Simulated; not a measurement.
## A computed series for CoSi: response to strain

Consider CoSi (space group P2_13, No. 198; non-magnetic).

```xyz
8
Lattice="4.4311 0.0000 0.0000 0.0000 4.4311 0.0000 0.0000 0.0000 4.4311" Properties=species:S:1:pos:R:3 pbc="T T T"
Co     0.6426     0.6426     0.6426
Co     2.8582     1.5730     3.7885
Co     3.7885     2.8582     1.5730
Co     1.5730     3.7885     2.8582
Si     3.7361     3.7361     3.7361
Si     1.5206     2.9105     0.6950
Si     0.6950     1.5206     2.9105
Si     2.9105     0.6950     1.5206
```

Cartesian axes are those of the cell as printed.

Strains are applied to the cell and any free atomic positions relax; under biaxial strain the out-of-plane vector relaxes too.

The values are results of PBE, PAW, 420 eV (spin-orbit coupling left out), earlier PAW set, not measurements.

Notes on the quantities. energy relative to the base: free energy F.

```tsv
change	volume per atom	energy relative to the base	space group
base	10.88 Å³	0 meV/atom	P2_13 (No. 198)
biaxial strain −1.04 %, plane normal [111], relaxed out of plane	10.73 Å³	+3.1 meV/atom	R3 (No. 146)
uniaxial strain ε_xx = −5.35 %	10.29 Å³	+43 meV/atom	P2_12_12_1 (No. 19)
uniaxial strain ε_xx = +3.67 %	11.27 Å³	___	P2_12_12_1 (No. 19)
uniaxial strain ε_zz = −0.58 %	10.81 Å³	+0.4 meV/atom	P2_12_12_1 (No. 19)
uniaxial strain ε_zz = +2.59 %	11.16 Å³	+7.6 meV/atom	P2_12_12_1 (No. 19)
tensor shear ε_xz = −2.70 %	10.87 Å³	+12 meV/atom	P2_1 (No. 4)
tensor shear ε_yz = −2.32 %	10.87 Å³	+8.8 meV/atom	P2_1 (No. 4)
```

Q: Some entries are withheld; estimate them.

A: 
- uniaxial strain ε_xx = +3.67 %, energy relative to the base: +15 meV/atom

Whether these cells are dynamically stable was not tested. Seeded moments were not kept for the base. All final runs are without spin polarisation.
